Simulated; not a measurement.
The parent structure is CaC2 (space group C2/m, No. 12; a cell from a computed database, its experimental status unchecked).

```yaml
crystal:
  lattice:
    - [3.53412, -1.88850, 0.00000]
    - [3.53412, 1.88850, 0.00000]
    - [-2.13348, 0.00000, 7.03076]
  atoms:
    - { symbol: Ca, position: [0.79929, 0.79929, 0.75340] }
    - { symbol: Ca, position: [0.20071, 0.20071, 0.24660] }
    - { symbol: C, position: [0.08023, 0.08023, 0.56545] }
    - { symbol: C, position: [0.91977, 0.91977, 0.43455] }
    - { symbol: C, position: [0.45085, 0.45085, 0.05896] }
    - { symbol: C, position: [0.54915, 0.54915, 0.94104] }
```

Cartesian axes are those of the cell as printed.

Perturbation: a pure shear with ε_xz = ε_zx = 0.0181, atoms relaxed at fixed cell.

Levels (PAW): PBEsol (420 eV, scalar-relativistic without spin-orbit coupling); HSE06 (420 eV, no spin-orbit coupling).

The geometry is relaxed with PBEsol.

| Quantity | Value |
|---|---|
| PBEsol lowest conduction level above the VBM at special points | L₂ 2.07 eV; Γ 2.87 eV; V₂ 3.09 eV |

Task: How does going to HSE06 change the lowest conduction level above the VBM at special points?

Result: The lowest conduction level above the VBM at special points becomes L₂ 3.42 eV; Γ 4.33 eV; V₂ 4.49 eV (PBEsol: L₂ 2.07 eV; Γ 2.87 eV; V₂ 3.09 eV).

Single points use the geometry relaxed with PBEsol. The hybrid gap comes from the SCF mesh plus the semilocal run's edge points and a few special points and is an upper bound. The levels and masses belong to the bands next to the band gap. The cells carry an imposed strain or load. Whether these cells are dynamically stable was not tested.
